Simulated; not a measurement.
Output of an unnamed-code run (abridged):

```
WARN basis.ecutwfc = 420 eV, the default
Pseudopotentials: kind: paw
Pseudopotential: Fe, paw, valence charge 16
Pseudopotential: Ge, paw, valence charge 14
Crystal: 4 atoms, lattice volume = 44.541 Å³
Basis set: ecut = 420 eV, 893 PW (Γ), exchange–correlation on 54×54×54 points (8 copies of the dense FFT grid, shifted against one another)
Bands: 45, of which v1, the nominal top of the filled ones, is band 31 counted from 1 (30 counted from 0)
Symmetry: 48 space group operations
Space group: Fm-3m (ITA 225), of the structure as read, at distance tolerance 3.5e-5 Å
Magnetic group: BNS 225.116 (UNI 1618), of the structure as read, at distance tolerance 3.5e-5 Å
k-points: 35 of 729
PAW frozen core: Fe, regenerated for the run's functional, and the local potential with it
PAW frozen core: Ge, regenerated for the run's functional, and the local potential with it
Initial density: superposition of atomic densities (chi_scale 0.1, normalization cell)
Starting moments: Σ|m| = 12 μB on 3 of 4 sites
Initial wavefunctions: pseudopotential atomic-orbital guess
Eigensolver: davidson
Functional: x = pbesol(κ = 0.804, μ = 0.12345679012345678), c = pbesol(β = 0.046)
SCF iter   1: F=—  HF=-17600.665938 eV  |F-HF|=—  |Δ(HF+E_count)|=         —  Δρ=2.21e-1 (↑2.21e-1 ↓1.31e-1)  dr2=3.70e0  dr2_m=1.22e1  M=5.917 μB ∫|m|=6.148 μB  β_m=0.30  ethr=3.10e-3  ⟨swp⟩=6.8  Hψ=11236  notcnv=0  defer=4
Mixer restart at iter 1: flushing history
all-band conjugate gradients solve this SCF's bands
preconditioner: auto → Kerker (q_TF=auto, 2.883 Å⁻¹)
spin=Collinear: Kerker preconditioning applied to the charge; magnetization (m = ρ↑ − ρ↓) channel mixes plain (no charge-response kernel on spin).
SCF iter   2: F=—  HF=-17598.475714 eV  |F-HF|=—  |Δ(HF+E_count)|=    2.19e0  Δρ=1.15e-1 (↑1.15e-1 ↓1.01e-1)  dr2=4.14e-1  dr2_m=4.67e0  M=6.204 μB ∫|m|=6.474 μB  β_m=0.50  ethr=3.10e-3  ⟨swp⟩=2.5  Hψ=5036  notcnv=0  defer=211
SCF iter   3: F=—  HF=-17600.529493 eV  |F-HF|=—  |Δ(HF+E_count)|=    2.05e0  Δρ=6.17e-2 (↑6.17e-2 ↓5.29e-2)  dr2=1.55e-1  dr2_m=1.30e0  M=5.581 μB ∫|m|=5.899 μB  β_m=0.62  ethr=6.69e-4  ⟨swp⟩=3.0  Hψ=6038  notcnv=0  defer=211
SCF iter   4: F=—  HF=-17600.839802 eV  |F-HF|=—  |Δ(HF+E_count)|=         —  Δρ=2.05e-2 (↑7.61e-3 ↓2.05e-2)  dr2=2.05e-1  dr2_m=5.97e-2  M=5.184 μB ∫|m|=5.538 μB  β_m=0.62  ethr=2.50e-4  ⟨swp⟩=2.2  Hψ=5403  notcnv=0  defer=227
Mixer restart at iter 4: flushing history
SCF iter   5: F=—  HF=-17600.799119 eV  |F-HF|=—  |Δ(HF+E_count)|=   4.07e-2  Δρ=1.36e-2 (↑1.36e-2 ↓9.92e-3)  dr2=2.77e-2  dr2_m=4.93e-2  M=5.080 μB ∫|m|=5.412 μB  β_m=0.81  ethr=2.50e-4  ⟨swp⟩=2.0  Hψ=4419  notcnv=0  defer=228
SCF iter   6: F=—  HF=-17600.789588 eV  |F-HF|=—  |Δ(HF+E_count)|=   9.53e-3  Δρ=8.04e-3 (↑2.41e-3 ↓8.04e-3)  dr2=3.67e-2  dr2_m=6.37e-3  M=5.050 μB ∫|m|=5.371 μB  β_m=0.87  ethr=4.46e-5  ⟨swp⟩=2.0  Hψ=6070  notcnv=0  defer=230
SCF iter   7: F=—  HF=-17600.788473 eV  |F-HF|=—  |Δ(HF+E_count)|=   1.11e-3  Δρ=5.36e-3 (↑5.36e-3 ↓2.78e-3)  dr2=2.20e-2  dr2_m=7.09e-4  M=4.992 μB ∫|m|=5.296 μB  β_m=0.88  ethr=4.46e-5  ⟨swp⟩=2.0  Hψ=5929  notcnv=0  defer=229
SCF iter   8: F=—  HF=-17600.787720 eV  |F-HF|=—  |Δ(HF+E_count)|=   7.53e-4  Δρ=3.20e-3 (↑3.20e-3 ↓1.14e-3)  dr2=6.14e-3  dr2_m=4.87e-4  M=4.990 μB ∫|m|=5.294 μB  β_m=0.69  ethr=3.55e-5  ⟨swp⟩=2.1  Hψ=4386  notcnv=0  defer=229
SCF iter   9: F=—  HF=-17600.786042 eV  |F-HF|=—  |Δ(HF+E_count)|=   1.68e-3  Δρ=5.95e-4 (↑5.95e-4 ↓3.30e-4)  dr2=3.13e-4  dr2_m=1.02e-5  M=5.006 μB ∫|m|=5.311 μB  β_m=0.77  ethr=9.90e-6  ⟨swp⟩=2.6  Hψ=4627  notcnv=0  defer=229
SCF iter  10: F=—  HF=-17600.786028 eV  |F-HF|=—  |Δ(HF+E_count)|=   1.40e-5  Δρ=2.60e-4 (↑2.60e-4 ↓9.63e-5)  dr2=1.91e-5  dr2_m=1.11e-5  M=5.005 μB ∫|m|=5.309 μB  β_m=0.68  ethr=5.05e-7  ⟨swp⟩=2.1  Hψ=4407  notcnv=0  defer=229
SCF iter  11: F=—  HF=-17600.786017 eV  |F-HF|=—  |Δ(HF+E_count)|=   1.10e-5  Δρ=5.50e-5 (↑5.50e-5 ↓4.56e-5)  dr2=2.98e-6  dr2_m=3.92e-7  M=5.005 μB ∫|m|=5.310 μB  β_m=0.84  ethr=3.08e-8  ⟨swp⟩=2.0  Hψ=4918  notcnv=0  defer=229
SCF iter  12: F=—  HF=-17600.786016 eV  |F-HF|=—  |Δ(HF+E_count)|=   1.94e-7  Δρ=3.50e-5 (↑2.62e-5 ↓3.50e-5)  dr2=1.59e-6  dr2_m=6.97e-8  M=5.005 μB ∫|m|=5.309 μB  β_m=0.92  ethr=4.80e-9  ⟨swp⟩=2.6  Hψ=4263  notcnv=0  defer=229
SCF iter  13: F=—  HF=-17600.786016 eV  |F-HF|=—  |Δ(HF+E_count)|=   1.69e-7  Δρ=8.44e-6 (↑5.99e-6 ↓8.44e-6)  dr2=4.33e-8  dr2_m=5.16e-9  M=5.005 μB ∫|m|=5.309 μB  β_m=0.92  ethr=2.57e-9  ⟨swp⟩=1.6  Hψ=3481  notcnv=0  defer=229
SCF iter  14: F=—  HF=-17600.786016 eV  |F-HF|=—  |Δ(HF+E_count)|=   5.79e-8  Δρ=1.16e-5 (↑3.73e-6 ↓1.16e-5)  dr2=6.75e-8  dr2_m=1.31e-8  M=5.005 μB ∫|m|=5.309 μB  β_m=0.92  ethr=6.98e-11  ⟨swp⟩=2.0  Hψ=4002  notcnv=0  defer=229
SCF iter  15: F=-17600.786016 eV  HF=-17600.786016 eV  |F-HF|=2.60e-8  |Δ(HF+E_count)|=   1.16e-8  Δρ=5.21e-6 (↑2.99e-6 ↓5.21e-6)  dr2=2.79e-8  dr2_m=8.34e-10  M=5.005 μB ∫|m|=5.309 μB  ethr=6.98e-11  ⟨swp⟩=7.2  Hψ=12410  notcnv=0
SCF 1 converged in 15 iterations: F = -17600.786016 eV  dr2 = 2.79e-8
SCF converged after 15 iterations
Magnetization: 5.0047 μB (33.5023 up, 28.4977 down)
Absolute magnetization: 5.3100 μB (∫|ρ↑−ρ↓|, with the PAW one-centre terms)
Spin contamination: 0.0706 ħ² per cell (⟨S²⟩ above its minimum at these occupations)
Per-site moments (μB) at R_I (Å): [(2.4920319911433597, 1.0050720177449373), (1.3007801111068642, 1.0050720177449375), (1.3007801111068638, 1.0050720177449373), (-0.03547662894514851, 1.0050720177449375)]
Free energy (F): -17600.786016 eV
Harris-Foulkes:  -17600.786016 eV  (|F-HF|=2.60e-8)
Internal energy: -17600.576032 eV  (E = F + TS)
E sigma→0 (E₀):  -17600.681024 eV
Entropy (-TS):   -0.209984 eV (-52.496 meV/atom)
Fermi energy:    19.387528 eV
--- Per-component energies (eV) ---
  E_band       = -601.984619
  E_kinetic    = 1097.496273
  E_local      = -7770.549750  (includes V_loc(G=0)·N_el)
  E_nonlocal   = 1098.562601
  E_hartree    = 3371.097944
  E_xc         = -404.828463
  E_vxc        = -495.940591  (∫ρ·V_xc dr)
  E_paw        = -6029.871364  (= ΣΔE_a)
  E_vpaw       = -1273.737451  (= ΣTr[D̂ρ^β])
  E_aug_tail   = -0.002903  (compensation charges beyond the density's cutoff)
  E_ewald      = -8963.935913
  E_core_change = 1.455544  (= ΣΔE_core)
  E_smearing   = -0.209984  (= −TS)
  E_closure    = 0.000000  (closes the sum)
  Σ components = -17600.786016   (vs F -17600.786016, Δ=0.00e0)
--- Forces (eV/Å), atoms counted from 1 ---
  atom   1  Fe     0.00000000    -0.00000000    -0.00000000
   [... zero for the other atoms too ...]
  max |Σ_I F_I| component: 5.09e-17 eV/Å
--- Stress (GPa, compression-positive) ---
        0.663450       0.000000      -0.000000
        0.000000       0.663450       0.000000
        0.000000       0.000000       0.663450
  P = ⅓ Tr σ = 0.6635 GPa (6.635 kbar)
  The stress holds the Pulay correction. Without it, at fixed plane waves, as pw.x and ABINIT print it: P = 0.4841 GPa
--- Band table (eV; the first three rows and the last of 70) ---
  k-point 0 ↑: bands = ["-68.9808", "-67.7517", "-67.7352", "-35.1818", "-35.1818", "-35.1818", "-34.0045", "-34.0045", "-34.0045", "-33.9312", "-33.9312", "-33.9312", "-5.1787", "-5.1787", "-5.1787", "-5.1517", "-5.1517", "6.9819", "14.8375", [...]
  k-point 1 ↑: bands = ["-68.9805", "-67.7514", "-67.7357", "-35.1824", "-35.1824", "-35.1819", "-34.0021", "-34.0021", "-34.0005", "-33.9357", "-33.9330", "-33.9330", "-5.1790", "-5.1784", "-5.1784", "-5.1513", "-5.1513", "7.1483", "14.5813", [...]
  k-point 2 ↑: bands = ["-68.9800", "-67.7502", "-67.7373", "-35.1840", "-35.1840", "-35.1819", "-33.9953", "-33.9953", "-33.9906", "-33.9471", "-33.9384", "-33.9384", "-5.1799", "-5.1777", "-5.1777", "-5.1502", "-5.1502", "7.6256", "14.0229", [...]
  k-point 34 ↓: bands = ["-66.2316", "-66.2297", "-66.0714", "-32.6447", "-32.5819", "-32.5612", "-32.5368", "-32.4578", "-32.4563", "-32.2759", "-32.2595", "-32.2344", "-5.1886", "-5.1862", "-5.1806", "-5.1639", "-5.1584", "9.6662", "13.4822", [...]
```

The structure:

```
CELL_PARAMETERS angstrom
      0.00000     2.81347     2.81347
      2.81347     0.00000     2.81347
      2.81347     2.81347     0.00000
ATOMIC_POSITIONS crystal
  Fe 0.50000 0.50000 0.50000
  Fe 0.25000 0.25000 0.25000
  Fe 0.75000 0.75000 0.75000
  Ge 0.00000 0.00000 0.00000
```
Moments meant for the start (each program seeds them in its own way; μB, in the order of the atoms Fe Fe Fe Ge): 4.0 4.0 4.0 0.0.

Q: What input produced this log?

A: Other spellings and defaults could give the same log, and not every line can be read from it. The input that was run (DFT, PBEsol, plane waves, PAW files made with PBE):

Unnamed-code input:
```yaml
crystal:
  lattice:
    - [0.000000, 2.813472, 2.813472]
    - [2.813472, 0.000000, 2.813472]
    - [2.813472, 2.813472, 0.000000]
  atoms:
    - { symbol: Fe, position: [0.500000, 0.500000, 0.500000], spin: 4.0 }
    - { symbol: Fe, position: [0.250000, 0.250000, 0.250000], spin: 4.0 }
    - { symbol: Fe, position: [0.750000, 0.750000, 0.750000], spin: 4.0 }
    - { symbol: Ge, position: [0.000000, 0.000000, 0.000000] }
kpoints:
  mp_grid: { grid: [9, 9, 9] }
hamiltonian:
  xc: pbesol
  pseudopotentials: { paw: { folder: ./paw }, kind: paw }
magnetization:
  spin_polarized: true
scf:
  occupations: { method: fermi_dirac, width: 0.136 }
output:
  forces: true
  eigenvalues: true
  stress: true
```

The starting cell comes from a database of computed structures (which also holds hypothetical and non-ambient phases and stackings), without a prior relaxation at this level. Its lattice was rescaled by a random factor within 2.5 % of one. The magnetic order is the one reached from the typed start; others were not searched systematically. The unnamed code's pressure includes its estimate of the finite-basis (Pulay) stress.

The unnamed code is a first-principles code.
